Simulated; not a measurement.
Given:

Host crystal: zinc-blende GaAs, with a band gap (PBE, scalar-relativistic without spin-orbit coupling).

End structure of Li on the 1x1 (110) surface of zinc-blende GaAs (cut with top plane As + Ga), one in a 1x1 cell, started at the site 'top Ga':

```yaml
crystal:
  lattice:
    - [4.06279, 0.00000, 0.00000]
    - [0.00000, 5.74565, 0.00000]
    - [0.00000, 0.00000, 27.50000]
  atoms:
    - { symbol: As, position: [0.00000, 0.76212, 0.34384] }
    - { symbol: Ga, position: [0.50000, 0.55290, 0.36878] }
    - { symbol: As, position: [0.50000, 0.22684, 0.42632] }
    - { symbol: Ga, position: [0.00000, 0.97491, 0.42348] }
    - { symbol: As, position: [0.00000, 0.73385, 0.49985] }
    - { symbol: Ga, position: [0.50000, 0.48206, 0.50022] }
    - { symbol: As, position: [0.50000, 0.23199, 0.57471] }
    - { symbol: Ga, position: [0.00000, 0.97408, 0.57532] }
    - { symbol: As, position: [0.00000, 0.75980, 0.65486] }
    - { symbol: Ga, position: [0.50000, 0.49947, 0.64885] }
    - { symbol: Li, position: [0.50000, 0.02870, 0.67308] }
```

Set-up: 11 atoms, 8.6 Å thick at the start under the adsorbate (thin: gaps and levels are the slab's own); mesh 6x4x1; 0.01 eV smearing; dipole correction on; 4 atoms held, the rest relaxed; symmetry of the start imposed; spin-polarised, ending with about 0.8 μB a cell, a value that depends on the mesh; orders that need a larger cell were not tried, no spin-orbit, no U, no dispersion correction. The slab shows no gap over 0.04 eV on its mesh. At the end it is bonded to 2 As + Ga. In PBE it is, or lies within 0.03 eV of, the lowest of the starts that converged.

A negative adsorption energy means that the adsorbate is more stable on the surface than in its reference.

Q: What work function of the top face does the program with PBE give?

A: 3.64 eV

Q: Predict the adsorption energy against an atom of bcc Li from PBE.

A: -0.33 eV

Q: What is the computed change of the step from the bottom to the top vacuum level, against the clean slab (PBE)?

A: -0.95 eV
